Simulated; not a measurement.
N interstitial started as a split pair with C in diamond. All values below come from PBE, PAW (plane waves to 420 eV).

Input:

Input:
```yaml
crystal:
  lattice:
    - [7.1430996, 0.0, 0.0]
    - [0.0, 7.1430996, 0.0]
    - [0.0, 0.0, 7.1430996]
  atoms:
    - { symbol: C, position: [0.0027072526, 0.2504159264, 0.2496792403] }
    - { symbol: C, position: [0.1483480482, 0.1334398399, 0.132760159] }
    - { symbol: C, position: [0.1239513142, 0.375343944, 0.3788154925] }
    - { symbol: C, position: [0.2621044884, -0.0053935776, 0.2583897286] }
    - { symbol: C, position: [0.2589580128, 0.2544777968, -0.0046109354] }
    - { symbol: C, position: [0.3740518682, 0.1226294445, 0.3784653949] }
    - { symbol: C, position: [0.3824799087, 0.3800232926, 0.1245282462] }
    - { symbol: C, position: [0.0035638125, -0.0007344622, 0.5025276655] }
    - { symbol: C, position: [-0.0046094153, 0.2443920726, 0.7542231886] }
    - { symbol: C, position: [0.122593449, 0.1231622167, 0.6206401412] }
    - { symbol: C, position: [0.1201793396, 0.3766941712, 0.8746901751] }
    - { symbol: C, position: [0.2602185333, 0.0048472827, 0.7386246357] }
    - { symbol: C, position: [0.2488991924, 0.2501969266, 0.4999987918] }
    - { symbol: C, position: [0.3820022248, 0.1241936587, 0.8752470783] }
    - { symbol: C, position: [0.3739897618, 0.3748307622, 0.6243960935] }
    - { symbol: C, position: [-0.0052891346, 0.4992873386, -0.001190036] }
    - { symbol: C, position: [-0.0008410101, 0.7480559038, 0.2493305153] }
    - { symbol: C, position: [0.1199011386, 0.6276390679, 0.1209066382] }
    - { symbol: C, position: [0.1231132559, 0.874663174, 0.3691655776] }
    - { symbol: C, position: [0.2500378463, 0.5015014691, 0.2498645313] }
    - { symbol: C, position: [0.258996941, 0.7433467902, 0.0048815681] }
    - { symbol: C, position: [0.3737019268, 0.6254346045, 0.3748802648] }
    - { symbol: C, position: [0.382150714, 0.8707640504, 0.122741229] }
    - { symbol: C, position: [0.0001881845, 0.5006363032, 0.4991946221] }
    - { symbol: C, position: [-0.0033032576, 0.7548772572, 0.7493623044] }
    - { symbol: C, position: [0.1263548668, 0.6213672978, 0.6225726191] }
    - { symbol: C, position: [0.1485790086, 0.8705997278, 0.8658380981] }
    - { symbol: C, position: [0.2496068679, 0.4996937515, 0.7493326186] }
    - { symbol: C, position: [0.2499286431, 0.7494194917, 0.4985677958] }
    - { symbol: C, position: [0.3751562646, 0.6163144793, 0.8732631702] }
    - { symbol: C, position: [0.3822741243, 0.8734812018, 0.6182913506] }
    - { symbol: C, position: [0.4962506619, -0.0015377146, -0.0038889189] }
    - { symbol: C, position: [0.4980436418, 0.2528237592, 0.251606908] }
    - { symbol: C, position: [0.6155386328, 0.124772011, 0.1295013358] }
    - { symbol: C, position: [0.6255915785, 0.3762483541, 0.3746131299] }
    - { symbol: C, position: [0.7338815807, 0.00327217, 0.2583264493] }
    - { symbol: C, position: [0.7344849574, 0.2595712221, -0.0004543014] }
    - { symbol: C, position: [0.8740150914, 0.1188984123, 0.3755340646] }
    - { symbol: C, position: [0.8698654352, 0.376404846, 0.1224382422] }
    - { symbol: C, position: [0.5006249762, 0.0003527344, 0.4989102541] }
    - { symbol: C, position: [0.5009793945, 0.252223954, 0.7480182075] }
    - { symbol: C, position: [0.621346401, 0.1214551724, 0.6194223474] }
    - { symbol: C, position: [0.6183000373, 0.3819406466, 0.8739744673] }
    - { symbol: C, position: [0.7401062723, 0.002772846, 0.7424749637] }
    - { symbol: C, position: [0.7499622394, 0.2508734094, 0.4981574428] }
    - { symbol: C, position: [0.8512839063, 0.1306474062, 0.8722756488] }
    - { symbol: C, position: [0.8775853158, 0.3791715713, 0.624962211] }
    - { symbol: C, position: [0.4999891575, 0.5007526548, -0.0008524807] }
    - { symbol: C, position: [0.5003078506, 0.7477953273, 0.2522127012] }
    - { symbol: C, position: [0.6211003497, 0.6187131719, 0.1296993059] }
    - { symbol: C, position: [0.6219144414, 0.8761912574, 0.3736368709] }
    - { symbol: C, position: [0.7511375307, 0.4994342372, 0.2498741715] }
    - { symbol: C, position: [0.7408432524, 0.7395537481, 0.0001534785] }
    - { symbol: C, position: [0.8780619563, 0.6216338778, 0.3757557364] }
    - { symbol: C, position: [0.851103465, 0.8652776838, 0.1350399813] }
    - { symbol: C, position: [0.4992798026, 0.4997460472, 0.4990087576] }
    - { symbol: C, position: [0.4991252427, 0.7479235797, 0.7473919853] }
    - { symbol: C, position: [0.625135776, 0.6252217888, 0.6237963965] }
    - { symbol: C, position: [0.622615856, 0.8691818503, 0.872660086] }
    - { symbol: C, position: [0.7496503358, 0.5009611484, 0.7490640779] }
    - { symbol: C, position: [0.7509325302, 0.7500069207, 0.5005799902] }
    - { symbol: C, position: [0.8734727606, 0.6235024086, 0.8714954804] }
    - { symbol: C, position: [0.8732763436, 0.8789145127, 0.6208098287] }
    - { symbol: C, position: [-0.0821911191, -0.0015818091, 0.0015965394] }
    - { symbol: N, position: [0.0914382205, 0.0050324293, -0.0011388673] }
  host:
    repeats: [2, 2, 2]
    atoms:
      - { symbol: C, position: [0.0, 0.0, 0.0] }
      - { symbol: C, position: [0.0, 0.5, 0.5] }
      - { symbol: C, position: [0.25, 0.25, 0.25] }
      - { symbol: C, position: [0.25, 0.75, 0.75] }
      - { symbol: C, position: [0.5, 0.0, 0.5] }
      - { symbol: C, position: [0.5, 0.5, 0.0] }
      - { symbol: C, position: [0.75, 0.25, 0.75] }
      - { symbol: C, position: [0.75, 0.75, 0.25] }
basis:
  ecutwfc: 420
  ecutrho_ratio: 4
  xc_grid: 2
kpoints:
  mp_grid: { grid: [2, 2, 2], shift: [0.5, 0.5, 0.5] }
hamiltonian:
  xc: pbe
  dispersion: none
  pseudopotentials: { kind: paw }
total_charge: -1
scf:
  n_extra_bands: 10
  occupations: { method: fermi_dirac, width: 0.01 }
relax:
  f_tol: 0.02
  max_steps: 90
checkpoint:
  write: qn1m0.run
  write_every: 1000
output:
  forces: true
  charged_corrections:
    epsilon: 5.849
    static_epsilon: 5.849
    defect_position: [0.0, 0.0, 0.0]
```

Log, shortened and rounded:

```
Relaxation: its limit of steps is 90 (relax.max_steps)
WARN dft: RAYON_NUM_THREADS=4 ignored (pool sized by the plan → 4); use --threads N
Pseudopotentials: kind: paw
Pseudopotential: C, paw, valence charge 4
Pseudopotential: N, paw, valence charge 5
Functional definition: PBE
Crystal: 65 atoms, lattice volume = 364.469 Å³
Basis set: ecut = 420 eV, 7123 PW (Γ), exchange–correlation on 96×96×96 points (8 copies of the dense FFT grid, shifted against one another)
Bands: 141, of which v1, the nominal top of the filled ones, is band 131 counted from 1 (130 counted from 0)
Symmetry: 1 space group operations
Space group: P1 (ITA 1), of the structure as read, at distance tolerance 7.1e-5 Å
k-points: 4 of 8 (time reversal used)
Initial density: superposition of atomic densities (neutral atoms scaled as one to the charged cell's electrons …
Initial wavefunctions: pseudopotential atomic-orbital guess
Eigensolver: davidson
Functional: x = pbe(κ = 0.804, μ = 0.219515), c = pbe(β = 0.066725)
SCF iter   1: F=—  HF=-16409.429865 eV  |F-HF|=—  |Δ(HF+E_count)|=         —  Δρ=3.06e-2  dr2=7.64e0  ethr=1.77e-3  ⟨swp⟩=7.5  Hψ=2852  notcnv=0  defer=1
all-band conjugate gradients solve this SCF's bands
preconditioner: auto → Resta (q_TF=auto, 2.582 Å⁻¹)
SCF iter   2: F=—  HF=-16407.781464 eV  |F-HF|=—  |Δ(HF+E_count)|=    1.65e0  Δρ=1.27e-2  dr2=1.20e0  ethr=1.77e-3  ⟨swp⟩=3.0  Hψ=1026  notcnv=0  defer=15
SCF iter   3: F=—  HF=-16407.501042 eV  |F-HF|=—  |Δ(HF+E_count)|=   2.80e-1  Δρ=4.77e-3  dr2=4.71e-2  ethr=4.58e-4  ⟨swp⟩=3.0  Hψ=977  notcnv=0  defer=21
SCF iter   4: F=—  HF=-16407.495334 eV  |F-HF|=—  |Δ(HF+E_count)|=   5.71e-3  Δρ=1.16e-3  dr2=9.90e-3  ethr=1.80e-5  ⟨swp⟩=2.0  Hψ=1243  notcnv=0  defer=21
SCF iter   5: F=—  HF=-16407.495067 eV  |F-HF|=—  |Δ(HF+E_count)|=   2.67e-4  Δρ=2.78e-4  dr2=1.97e-4  ethr=3.78e-6  ⟨swp⟩=3.0  Hψ=1090  notcnv=0  defer=21
SCF iter   6: F=—  HF=-16407.495119 eV  |F-HF|=—  |Δ(HF+E_count)|=   5.21e-5  Δρ=1.13e-4  dr2=5.60e-5  ethr=7.53e-8  ⟨swp⟩=3.0  Hψ=1075  notcnv=0  defer=21
SCF iter   7: F=-16407.495114 eV  HF=-16407.495114 eV  |F-HF|=5.39e-8  |Δ(HF+E_count)|=   4.89e-6  Δρ=1.79e-5  dr2=9.32e-7  ethr=3.82e-9  ⟨swp⟩=2.5  Hψ=2089  notcnv=0
SCF 1 converged in 7 iterations: F = -16407.495114 eV  dr2 = 9.32e-7
relax step   1: F+E_penalty+E_count = -16407.49511383 eV  Δ(F+E_penalty+E_count) = +0.000e0 eV  max|allowed force component| = 3.810e0 eV/Å  Δτ_max = 0.0000 Å  (7 SCF iters, dr2 threshold 1.00e-5 eV, accepted)
relax step   2: F+E_penalty+E_count = -16409.00404597 eV  Δ(F+E_penalty+E_count) = -1.509e0 eV  max|allowed force component| = 1.381e0 eV/Å  Δτ_max = 0.0648 Å  (5 SCF iters, dr2 threshold 1.00e-4 eV, accepted)
relax step   3: F+E_penalty+E_count = -16408.91783139 eV  Δ(F+E_penalty+E_count) = +8.621e-2 eV  max|allowed force component| = 4.639e0 eV/Å  Δτ_max = 0.0979 Å  (5 SCF iters, dr2 threshold 1.00e-4 eV, rejected (line search))
relax step   4: F+E_penalty+E_count = -16409.25945356 eV  Δ(F+E_penalty+E_count) = -2.554e-1 eV  max|allowed force component| = 4.259e-1 eV/Å  Δτ_max = 0.0473 Å  (7 SCF iters, accepted)
relax step   5: F+E_penalty+E_count = -16409.27580760 eV  Δ(F+E_penalty+E_count) = -1.635e-2 eV  max|allowed force component| = 7.541e-1 eV/Å  Δτ_max = 0.0159 Å  (4 SCF iters, dr2 threshold 1.72e-5 eV, accepted)
relax step   6: F+E_penalty+E_count = -16409.28141334 eV  Δ(F+E_penalty+E_count) = -5.606e-3 eV  max|allowed force component| = 9.998e-2 eV/Å  Δτ_max = 0.0136 Å  (4 SCF iters, dr2 threshold 5.41e-5 eV, accepted)
relax step   7: F+E_penalty+E_count = -16409.28178150 eV  Δ(F+E_penalty+E_count) = -3.682e-4 eV  max|allowed force component| = 1.015e-2 eV/Å  Δτ_max = 0.0025 Å  (4 SCF iters, dr2 threshold 6.25e-7 eV, accepted)
relax step   8: F+E_penalty+E_count = -16409.28178151 eV  Δ(F+E_penalty+E_count) = -1.641e-8 eV  max|allowed force component| = 1.014e-2 eV/Å  Δτ_max = 0.0000 Å  (3 SCF iters, accepted)
NSCF: frozen V_eff on 4 k-points
the band table was solved once a step of the walk had ended and its energy, with any forces and stress, was formed, with the checks that follow a solve (2385 …
SCF converged after 3 iterations
Stability not checked: this state was not tested for a lower state beside it, because too few of the mixer's solves of this state at the end of the SCF gave a …
Free energy (F): -16409.281782 eV
Harris-Foulkes:  -16409.281782 eV  (|F-HF|=4.91e-10)
Internal energy: -16409.281782 eV  (E = F + TS)
E sigma→0 (E₀):  -16409.281782 eV
Fermi energy:    17.267456 eV
--- Per-component energies (eV) ---
  E_band       = 1176.278405
  E_kinetic    = 6106.405589
  E_local      = -4174.391266  (includes V_loc(G=0)·N_el)
  E_nonlocal   = 1765.665727
  E_hartree    = 952.554384
  E_xc         = -3198.757940
  E_vxc        = -3974.447790  (∫ρ·V_xc dr)
  E_paw        = -6483.003361  (= ΣΔE_a)
  E_vpaw       = -452.063339  (= ΣTr[D̂ρ^β])
  E_aug_tail   = 0.000674  (compensation charges beyond the density's cutoff)
  E_ewald      = -11377.755588
  E_smearing   = -0.000000  (= −TS)
  E_closure    = -0.000000  (closes the sum)
  E_deformation_potential = -21.779469  (in the stress; not in F)
  Σ components = -16409.281782   (vs F -16409.281782, Δ=0.00e0)
  [band-id]    e_kinetic+e_local+e_nonlocal+2·e_hartree+e_vxc+e_vpaw+e_augmentation_tail = 1176.278362   (vs E_band 1176.278405, Δ=-4.28e-5)
--- Forces (eV/Å), atoms counted from 1 ---
  atom   1  C     -0.00278875    -0.00179647    -0.00302923
  atom   2  C     -0.00281496    -0.00031847    -0.00370817
  atom   3  C      0.00301601     0.00072783     0.00050501
  atom   4  C      0.00206958    -0.00053528     0.00119833
  atom   5  C      0.00002265     0.00013910     0.00024413
  atom   6  C     -0.00122827     0.00149200     0.00044797
  atom   7  C     -0.00205030     0.00027260     0.00044851
  atom   8  C     -0.00007900     0.00010913     0.00119945
  atom   9  C      0.00085240    -0.00780645     0.00560699
  atom  10  C      0.00068199    -0.00281245    -0.00279405
  atom  11  C      0.00071664     0.00268475     0.00200938
  atom  12  C     -0.00220810     0.00151482    -0.00097421
  atom  13  C      0.00029736     0.00158807    -0.00133996
  atom  14  C      0.00023531     0.00110161    -0.00045497
  atom  15  C      0.00131294    -0.00090836    -0.00115323
  atom  16  C     -0.00014926    -0.00061370     0.00072754
  atom  17  C     -0.00079811     0.00013758    -0.00198457
  atom  18  C      0.00121013    -0.00377187    -0.00121745
  atom  19  C      0.00105703     0.00055671     0.00356540
  atom  20  C     -0.00037689    -0.00115041     0.00116743
  atom  21  C      0.00008459    -0.00207281     0.00217117
  atom  22  C      0.00099170    -0.00049912    -0.00156257
  atom  23  C     -0.00135263    -0.00031178     0.00107722
  atom  24  C      0.00270948     0.00065151    -0.00025773
  atom  25  C      0.00034398    -0.00386709    -0.00514274
  atom  26  C     -0.00275491     0.00469236     0.00440870
  atom  27  C     -0.00571094     0.00433847     0.00070899
  atom  28  C      0.00084146    -0.00093066    -0.00041526
  atom  29  C      0.00005661     0.00003787    -0.00119000
  atom  30  C     -0.00035206     0.00041172    -0.00060064
  atom  31  C     -0.00125046     0.00050382     0.00056591
  atom  32  C     -0.00171012     0.00190460    -0.00130100
  atom  33  C      0.00190128    -0.00099746    -0.00111954
  atom  34  C      0.00424892    -0.00235341    -0.00257185
  atom  35  C     -0.00000971     0.00012685    -0.00023275
  atom  36  C     -0.00214112    -0.00303968     0.00450273
  atom  37  C     -0.00214471     0.00501553    -0.00375285
  atom  38  C      0.00093381    -0.00064797    -0.00079085
  atom  39  C      0.00169377    -0.00158822    -0.00107885
  atom  40  C     -0.00117411    -0.00149287    -0.00188008
  atom  41  C     -0.00314349     0.00264353    -0.00196678
  atom  42  C      0.00031949    -0.00178407    -0.00155364
  atom  43  C      0.00006063     0.00131260     0.00204142
  atom  44  C     -0.00094230     0.00687419    -0.00523309
  atom  45  C     -0.00006913    -0.00202333    -0.00344313
  atom  46  C     -0.00059144     0.00431384    -0.00523957
  atom  47  C     -0.00131008     0.00245725    -0.00146712
  atom  48  C     -0.00117743     0.00196242     0.00062135
  atom  49  C     -0.00090262    -0.00283216     0.00365003
  atom  50  C      0.00147046    -0.00009590    -0.00063887
  atom  51  C      0.00106499     0.00086379    -0.00015351
  atom  52  C     -0.00015139    -0.00193124    -0.00288776
  atom  53  C     -0.00096748    -0.00473358     0.00620053
  atom  54  C     -0.00106646     0.00097045     0.00009306
  atom  55  C     -0.00288085    -0.00425390     0.00398973
  atom  56  C     -0.00283384    -0.00018735    -0.00007725
  atom  57  C     -0.00111789     0.00088061     0.00075177
  atom  58  C      0.00106930    -0.00006264    -0.00048118
  atom  59  C      0.00277932     0.00187787     0.00165122
  atom  60  C     -0.00041231     0.00290510     0.00107343
  atom  61  C     -0.00048874     0.00200530     0.00143032
  atom  62  C      0.00184837     0.00134987     0.00082846
  atom  63  C      0.00248988     0.00153650     0.00201636
  atom  64  C      0.00265961     0.00119249     0.00417793
  atom  65  N      0.01013754    -0.00572544     0.00261476
  max |Σ_I F_I| component: 2.74e-5 eV/Å
--- Charged-cell corrections in eV (Makov–Payne, q = -1.000 e, ε = 5.849) ---
  F (periodic)     = -16409.281782  (uncorrected; the corrections below are reported, never added to it)
  E_corr1          = +0.488943  (monopole, q²α_M/2εL)
  F Makov-Payne    = -16408.792838  (F + E_corr1; no measured alignment; for a localised charge, not one spread in a band: unchecked)
  no potential alignment in this run, which stands beside a crystal …
--- Band table (eV) ---
--- Relaxed structure (8 steps of the walk, 7 accepted, 0 SCFs on fresh bases) ---
  F+E_penalty+E_count = -16409.28178151 eV   max|allowed force component| = 1.014e-2 eV/Å
  atoms:
    - { symbol: C, position: [0.001965, 0.242189, 0.241860] }
    - { symbol: C, position: [0.157229, 0.127846, 0.127514] }
    - { symbol: C, position: [0.124165, 0.373440, 0.373110] }
    - { symbol: C, position: [0.261392, 0.001108, 0.256357] }
    - { symbol: C, position: [0.261413, 0.256701, 0.000785] }
    - { symbol: C, position: [0.377622, 0.124763, 0.379060] }
    - { symbol: C, position: [0.377635, 0.379398, 0.124438] }
    - { symbol: C, position: [-0.000728, -0.000249, 0.499420] }
    - { symbol: C, position: [-0.004974, 0.245183, 0.753995] }
    - { symbol: C, position: [0.123628, 0.122299, 0.626656] }
    - { symbol: C, position: [0.123619, 0.372524, 0.876870] }
    - { symbol: C, position: [0.261450, -0.001619, 0.742470] }
    - { symbol: C, position: [0.248268, 0.249418, 0.500743] }
    - { symbol: C, position: [0.380654, 0.127326, 0.871845] }
    - { symbol: C, position: [0.373076, 0.374966, 0.624212] }
    - { symbol: C, position: [-0.000729, 0.499759, -0.000580] }
    - { symbol: C, position: [-0.004959, 0.754346, 0.244829] }
    - { symbol: C, position: [0.123627, 0.626994, 0.121965] }
    - { symbol: C, position: [0.123620, 0.877204, 0.372186] }
    - { symbol: C, position: [0.248273, 0.501075, 0.249090] }
    - { symbol: C, position: [0.261428, 0.742814, -0.001941] }
    - { symbol: C, position: [0.373078, 0.624538, 0.374640] }
    - { symbol: C, position: [0.380646, 0.872173, 0.126998] }
    - { symbol: C, position: [-0.000872, 0.499745, 0.499414] }
    - { symbol: C, position: [0.001960, 0.757375, 0.757047] }
    - { symbol: C, position: [0.124186, 0.626030, 0.625700] }
    - { symbol: C, position: [0.157298, 0.871670, 0.871338] }
    - { symbol: C, position: [0.248265, 0.498434, 0.749740] }
    - { symbol: C, position: [0.248271, 0.750067, 0.498102] }
    - { symbol: C, position: [0.377630, 0.620098, 0.874395] }
    - { symbol: C, position: [0.377644, 0.874719, 0.619761] }
    - { symbol: C, position: [0.499642, -0.000257, -0.000572] }
    - { symbol: C, position: [0.498634, 0.251655, 0.251330] }
    - { symbol: C, position: [0.619121, 0.126874, 0.126551] }
    - { symbol: C, position: [0.625550, 0.374752, 0.374430] }
    - { symbol: C, position: [0.738345, -0.003007, 0.256381] }
    - { symbol: C, position: [0.738329, 0.256714, -0.003332] }
    - { symbol: C, position: [0.874571, 0.121409, 0.371681] }
    - { symbol: C, position: [0.874567, 0.372014, 0.121081] }
    - { symbol: C, position: [0.498843, -0.000249, 0.499410] }
    - { symbol: C, position: [0.500285, 0.252134, 0.747036] }
    - { symbol: C, position: [0.620315, 0.124860, 0.619114] }
    - { symbol: C, position: [0.620339, 0.380043, 0.874311] }
    - { symbol: C, position: [0.738301, 0.002513, 0.742451] }
    - { symbol: C, position: [0.750167, 0.249234, 0.497571] }
    - { symbol: C, position: [0.844583, 0.130561, 0.868601] }
    - { symbol: C, position: [0.874601, 0.373891, 0.625278] }
    - { symbol: C, position: [0.498842, 0.499738, -0.000587] }
    - { symbol: C, position: [0.500277, 0.747367, 0.251802] }
    - { symbol: C, position: [0.620317, 0.619444, 0.124526] }
    - { symbol: C, position: [0.620342, 0.874645, 0.379713] }
    - { symbol: C, position: [0.750165, 0.497895, 0.248909] }
    - { symbol: C, position: [0.738316, 0.742783, 0.002187] }
    - { symbol: C, position: [0.874602, 0.625607, 0.373561] }
    - { symbol: C, position: [0.844629, 0.868947, 0.130212] }
    - { symbol: C, position: [0.499379, 0.499751, 0.499425] }
    - { symbol: C, position: [0.498649, 0.747837, 0.747512] }
    - { symbol: C, position: [0.625557, 0.624742, 0.624420] }
    - { symbol: C, position: [0.619110, 0.872623, 0.872300] }
    - { symbol: C, position: [0.750180, 0.501604, 0.749940] }
    - { symbol: C, position: [0.750179, 0.750264, 0.501280] }
    - { symbol: C, position: [0.874567, 0.627502, 0.877773] }
    - { symbol: C, position: [0.874564, 0.878100, 0.627170] }
    - { symbol: C, position: [-0.087609, -0.000415, -0.000779] }
    - { symbol: N, position: [0.091007, -0.000159, -0.000667] }
```
